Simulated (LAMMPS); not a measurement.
Film growth with the substrate temperature varied; first case: 320 Ta atoms arriving one at a time, 3 ps apart with 0.2 eV each, on 1097 Å² of the (001) face of Ta (bcc) held at 660 K.

Level of theory: classical MD, pair style eam/alloy, file CuTa.eam.alloy; code LAMMPS.

```
T (K)  crystalline share         film  roughness  height  below the old surface
-----  -----------------  -----------  ---------  ------  ---------------------
660                  1.0  crystalline      1.2 Å   5.6 Å               5 of 320
1150                   -            -     0.98 Å   5.3 Å              15 of 320
1640                 1.0  crystalline     0.99 Å   5.3 Å              36 of 320
```

Caution: growth rates of MD are many orders above those of real deposition.
